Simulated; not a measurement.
For 1T (CdI2-type) CaI2, PBE-D3(BJ) (PAW) gives:

```
Quantity              Value
------------------  -------
lattice constant a  4.434 Å
c axis length       6.925 Å
```

**Question.** What does PBE0-D4 (PAW) give for the same quantities?

**Answer.** 
- lattice constant a: 4.440 Å (increases by 0.1 %)
- lattice parameter c: 6.878 Å (shrinks by 0.7 %)

Changes are worked out from the printed values.

Unless a cell is named, each level is at its own relaxed cell (PBE-D3(BJ) 39.29, PBE0-D4 39.14 Å³/atom).

The program's density-functional and Hartree–Fock values are scalar-relativistic unless marked +SOC, with PAW data made under PBE.
